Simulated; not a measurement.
Start of a relaxation of hcp Zr (0 0 1) on cubic SrTiO3 (1 1 1) (film strained to the substrate, started from cuts of the bulks and a machine-learned relaxation; slabs Sr6O18Ti5 and Zr12, which can lie off the formulas), prepared with a machine-learned potential:

```
CELL_PARAMETERS angstrom
      5.56747     0.00000     0.01913
      2.78373     4.82157     0.03881
      3.33386     0.95384    23.64574
ATOMIC_POSITIONS crystal
  Sr 0.60811 0.73525 0.06147
  O  0.13350 0.20120 0.02706
  O  0.13372 0.70723 0.05045
  O  0.66583 0.19368 0.02574
  Sr 0.22515 0.39388 0.14572
  Ti 0.92979 0.05917 0.08757
  O  0.72335 0.90222 0.14065
  O  0.72467 0.39286 0.13684
  O  0.22412 0.91136 0.14116
  Sr 0.84512 0.04120 0.23503
  Ti 0.53451 0.71972 0.18963
  O  0.34366 0.53729 0.23738
  O  0.35249 0.03260 0.24037
  O  0.85051 0.52742 0.23650
  Sr 0.46216 0.68392 0.33387
  Ti 0.15269 0.36173 0.28605
  O  0.96021 0.18481 0.33567
  O  0.95247 0.68825 0.33367
  O  0.45399 0.19431 0.33686
  Sr 0.08175 0.32383 0.42757
  Ti 0.77053 0.00497 0.38228
  O  0.57782 0.82369 0.43307
  O  0.58495 0.32027 0.43390
  O  0.08248 0.81919 0.43245
  Sr 0.70702 0.96174 0.51562
  Ti 0.39070 0.63871 0.48070
  O  0.20090 0.46037 0.53489
  O  0.20068 0.94246 0.53733
  O  0.68632 0.46008 0.53577
  Zr 0.99901 0.26746 0.59714
  Zr 0.63760 0.91987 0.64986
  Zr 0.32950 0.59501 0.60794
  Zr 0.62592 0.19030 0.73766
  Zr 0.26492 0.82581 0.73284
  Zr 0.98686 0.46668 0.72858
  Zr 0.89783 0.12553 0.84459
  Zr 0.56148 0.79313 0.84213
  Zr 0.22304 0.46517 0.84495
  Zr 0.46286 0.15640 0.95717
  Zr 0.13989 0.79688 0.96103
  Zr 0.84145 0.40409 0.95323
```

The numbers are results of PBE (plane waves to 420 eV, PAW), not measurements. No spin–orbit coupling; the runs are not spin-polarised. Its k-point mesh 6×6×1, Fermi–Dirac width 0.05 eV.

Held fixed: cell quantities a, b, gamma; free forces relaxed under 0.04 eV/Å.

What does it relax into, and how much energy is released?

The energy falls by 1.500 eV, and the end has space group P1.

```
CELL_PARAMETERS angstrom
      5.56744     0.00071    -0.02544
      2.78377     4.82041     0.11154
      3.14504     1.42014    23.54465
ATOMIC_POSITIONS crystal
  Sr 0.55348 0.80767 0.06103
  O  0.17825 0.16358 0.99658
  O  0.11636 0.70463 0.05819
  O  0.70432 0.18119 0.01595
  Sr 0.19132 0.41598 0.14947
  Ti 0.88079 0.08553 0.09352
  O  0.68831 0.94094 0.14184
  O  0.69580 0.42538 0.13187
  O  0.18911 0.95741 0.13941
  Sr 0.82635 0.04558 0.24191
  Ti 0.50776 0.73048 0.19444
  O  0.32424 0.54380 0.23524
  O  0.34004 0.02856 0.24258
  O  0.83182 0.52627 0.23642
  Sr 0.46041 0.67213 0.33840
  Ti 0.14410 0.35669 0.28974
  O  0.96558 0.17263 0.33884
  O  0.94805 0.68341 0.33364
  O  0.45681 0.19264 0.33764
  Sr 0.09710 0.29553 0.43295
  Ti 0.77895 0.98523 0.38417
  O  0.58453 0.80220 0.43364
  O  0.60696 0.28809 0.43752
  O  0.09896 0.77721 0.43406
  Sr 0.74250 0.91401 0.52169
  Ti 0.41650 0.60659 0.48130
  O  0.23540 0.42329 0.53907
  O  0.22243 0.90734 0.53688
  O  0.71977 0.44257 0.53686
  Zr 0.05167 0.21446 0.59489
  Zr 0.62071 0.94155 0.66356
  Zr 0.38350 0.54809 0.60685
  Zr 0.58653 0.26992 0.75229
  Zr 0.18397 0.84547 0.72611
  Zr 0.02137 0.42887 0.71834
  Zr 0.96794 0.16683 0.84435
  Zr 0.58133 0.77213 0.82370
  Zr 0.16716 0.57139 0.85040
  Zr 0.51468 0.11444 0.93431
  Zr 0.12211 0.82324 0.97400
  Zr 0.82259 0.45681 0.94875
```
